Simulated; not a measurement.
The parent structure is Li$_{2}$Se in the anti-fluorite structure (space group Fm-3m, No. 225; a = 5.945 Å). Axes: x, y, z lie along the cube axes.

Calculations: PBEsol, without spin-orbit coupling.

For the base:

The pressure is 0.00 GPa, the electron mass is 0.61 mₑ along k, 0.31 mₑ across (at X) and the band gap is 2.82 eV.

The change: uniaxial strain ε_zz = −1.00 %, all other strain components held at zero; the atoms relax in the strained cell.

Q: How does this affect the pressure?

A: The pressure (mean of the normal stresses, compression positive) goes from zero to 0.36 GPa.

Q: How does this affect the electron mass?

A: The electron mass goes from 0.61 mₑ along k, 0.31 mₑ across (at X) to 0.60 mₑ along k, 0.31 mₑ across (at X).

Q: What happens to the band gap?

A: The band gap falls by 0.06 eV to 2.76 eV.

Effective masses come from finite differences of ±0.01 Å⁻¹. Along k means along the line from Γ to the band edge. Whether these cells are dynamically stable was not tested.
